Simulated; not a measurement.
Start of a relaxation of (CdSe)6/(CdTe)6 wurtzite (0001) superlattice on CdSe (CdTe held in this type, which need not be the stable form):

```yaml
crystal:
  lattice:
    - [4.38280, 0.00000, 0.00000]
    - [-2.19140, 3.79562, 0.00000]
    - [0.00000, 0.00000, 45.35858]
  atoms:
    - { symbol: Cd, position: [0.33333, 0.66667, 0.00000] }
    - { symbol: Se, position: [0.33333, 0.66667, 0.05931] }
    - { symbol: Cd, position: [0.66667, 0.33333, 0.07887] }
    - { symbol: Se, position: [0.66667, 0.33333, 0.13818] }
    - { symbol: Cd, position: [0.33333, 0.66667, 0.15774] }
    - { symbol: Se, position: [0.33333, 0.66667, 0.21705] }
    - { symbol: Cd, position: [0.66667, 0.33333, 0.23661] }
    - { symbol: Se, position: [0.66667, 0.33333, 0.29592] }
    - { symbol: Cd, position: [0.33333, 0.66667, 0.31548] }
    - { symbol: Se, position: [0.33333, 0.66667, 0.37479] }
    - { symbol: Cd, position: [0.66667, 0.33333, 0.39435] }
    - { symbol: Se, position: [0.66667, 0.33333, 0.45366] }
    - { symbol: Cd, position: [0.33333, 0.66667, 0.47322] }
    - { symbol: Te, position: [0.33333, 0.66667, 0.53924] }
    - { symbol: Cd, position: [0.66667, 0.33333, 0.56102] }
    - { symbol: Te, position: [0.66667, 0.33333, 0.62704] }
    - { symbol: Cd, position: [0.33333, 0.66667, 0.64881] }
    - { symbol: Te, position: [0.33333, 0.66667, 0.71484] }
    - { symbol: Cd, position: [0.66667, 0.33333, 0.73661] }
    - { symbol: Te, position: [0.66667, 0.33333, 0.80263] }
    - { symbol: Cd, position: [0.33333, 0.66667, 0.82441] }
    - { symbol: Te, position: [0.33333, 0.66667, 0.89043] }
    - { symbol: Cd, position: [0.66667, 0.33333, 0.91220] }
    - { symbol: Te, position: [0.66667, 0.33333, 0.97823] }
```

These are PBE (plane waves to 420 eV, PAW) values and carry that method's errors. Scalar-relativistic, without spin–orbit coupling. Its k-point mesh 6×6×1, Fermi–Dirac width 0.01 eV.

Held fixed: cell quantities a, b, angles; free forces relaxed under 0.02 eV/Å.

### Question
What does it relax into, and how much energy is released?

### Answer
The energy falls by 0.467 eV, and the end has space group P3m1, which the start had and the run cannot lower.

```yaml
crystal:
  lattice:
    - [4.38280, 0.00000, 0.00000]
    - [-2.19140, 3.79562, 0.00000]
    - [0.00000, 0.00000, 45.61644]
  atoms:
    - { symbol: Cd, position: [0.33333, 0.66667, 0.00241] }
    - { symbol: Se, position: [0.33333, 0.66667, 0.06075] }
    - { symbol: Cd, position: [0.66667, 0.33333, 0.08057] }
    - { symbol: Se, position: [0.66667, 0.33333, 0.13927] }
    - { symbol: Cd, position: [0.33333, 0.66667, 0.15900] }
    - { symbol: Se, position: [0.33333, 0.66667, 0.21778] }
    - { symbol: Cd, position: [0.66667, 0.33333, 0.23742] }
    - { symbol: Se, position: [0.66667, 0.33333, 0.29627] }
    - { symbol: Cd, position: [0.33333, 0.66667, 0.31583] }
    - { symbol: Se, position: [0.33333, 0.66667, 0.37474] }
    - { symbol: Cd, position: [0.66667, 0.33333, 0.39423] }
    - { symbol: Se, position: [0.66667, 0.33333, 0.45323] }
    - { symbol: Cd, position: [0.33333, 0.66667, 0.47279] }
    - { symbol: Te, position: [0.33333, 0.66667, 0.53564] }
    - { symbol: Cd, position: [0.66667, 0.33333, 0.56156] }
    - { symbol: Te, position: [0.66667, 0.33333, 0.62383] }
    - { symbol: Cd, position: [0.33333, 0.66667, 0.64986] }
    - { symbol: Te, position: [0.33333, 0.66667, 0.71199] }
    - { symbol: Cd, position: [0.66667, 0.33333, 0.73809] }
    - { symbol: Te, position: [0.66667, 0.33333, 0.80014] }
    - { symbol: Cd, position: [0.33333, 0.66667, 0.82625] }
    - { symbol: Te, position: [0.33333, 0.66667, 0.88827] }
    - { symbol: Cd, position: [0.66667, 0.33333, 0.91437] }
    - { symbol: Te, position: [0.66667, 0.33333, 0.97637] }
```
